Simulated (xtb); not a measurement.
xtb 6.7.1, GFN2-xTB: W(NtBu)2(F)(NH2) (CC(C)(C)[N]=[W]([NH2])([F])=[N]C(C)(C)C), 33 atoms. The geometry is a generated start, not checked to be a minimum at this level.

```yaml
run_flags: --grad
method: GFN2-xTB
"--acc": 1 (default)
"--etemp (K)": 300 (default)
basis_functions: 78
valence_electrons: 80
```

Charge 0 and multiplicity 1 are set for this test and not shown to be the ground state.

One run each on 1 thread. Values of broydamp tried: 0.02, 0.05, 0.1, 0.2, 0.4 (default), 0.6, 0.8, 1.

Task: Predict the course of the SCC iterations along this series.

Result: Fewest SCC iterations, within one of each other: 0.1 with 23, 0.2 with 24. The count rises to 35 at 0.02. All converge to one solution.

| broydamp | SCC iterations | end |
|---|---|---|
| 0.02 | 35 | same solution |
| 0.05 | 29 | same solution |
| 0.1 | 23 | same solution |
| 0.2 | 24 | same solution |
| 0.4 (default) | 25 | same solution |
| 0.6 | 26 | same solution |
| 0.8 | 28 | same solution |
| 1 | 29 | same solution |
